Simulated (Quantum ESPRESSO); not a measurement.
Quantum ESPRESSO 7.5, DFT, PBE, plane waves, SSSP 1.1.2 efficiency PBE: unreconstructed Ge(100) slab of 5 layers, 1x1 (Ge5), unrelaxed, 5 atoms. Basis and mesh were picked for this test and aren't claimed converged.

```yaml
cell: 4.00, 4.00, 19.66 Å; 90, 90, 90°
task: scf
k mesh: 4×4×1
ecutwfc: 45 Ry
ecutrho: 360 Ry
occupations: smearing
smearing: mv
degauss: 0.02 Ry
conv_thr: 5e-09 Ry
tprnfor: true
tstress: false
k-point pools (-nk): 2
diagonalization: david (default)
k-points computed: 6
bands: 42
electrons: 70
G-vectors of the density: 244953
FFT grid: 48×48×225
symmetry_operations: 8
```

Machine: one whole node, AMD EPYC (Zen 5), 96 cores on 1 socket, no SMT, 12 L3 cache groups; 94 cores' worth of CPU time may be used.

Times are wall-clock medians of two to five runs, from launch to exit, with nothing else on the machine. Unless noted, each process is bound to its own block of adjacent cores. The build: conda-forge: Open MPI 5.0, OpenMP, OpenBLAS 0.3.34 (pthreads), FFTW, ScaLAPACK, ELPA; another build can shift the numbers. Scratch files lie in a memory file system.

All on 32 ranks. Base settings, kept where nothing else is said: mixing_ndim = 8 (default), mixing_mode = plain (default), mixing_beta = 0.7 (default). The candidates, on 32 cores each, agree within 1.0 meV/atom in energy, 10 meV/Å in forces (largest component):
A. the base settings
B. mixing_beta = 1
C. mixing_mode = local-TF, mixing_beta = 0.1
D. mixing_mode = TF, mixing_beta = 0.2
E. mixing_beta = 0.2
F. mixing_ndim = 2
G. mixing_mode = local-TF, mixing_beta = 0.2
H. mixing_ndim = 4

Problem. Which of these settings finishes first?

Solution. H and A and F and B, at 2.6 s to 2.7 s, level within 8 % or the scatter of repeats. At the other end D takes 2.0× as long.

```json
[
 {"candidate": "H", "wall time": "2.6 s", "repeats": "3 runs within 1 %", "SCF iterations": "9"},
 {"candidate": "A", "wall time": "2.6 s", "repeats": "3 runs within 1 %", "SCF iterations": "9"},
 {"candidate": "F", "wall time": "2.7 s", "repeats": "3 runs within 1 %", "SCF iterations": "10"},
 {"candidate": "B", "wall time": "2.7 s", "repeats": "3 runs within 1 %", "SCF iterations": "10"},
 {"candidate": "E", "wall time": "3.0 s", "repeats": "3 runs within 1 %", "SCF iterations": "13"},
 {"candidate": "G", "wall time": "3.6 s", "repeats": "3 runs within 1 %", "SCF iterations": "15"},
 {"candidate": "C", "wall time": "3.9 s", "repeats": "3 runs within 1 %", "SCF iterations": "17"},
 {"candidate": "D", "wall time": "5.3 s", "repeats": "3 runs within 1 %", "SCF iterations": "32"}
]
```
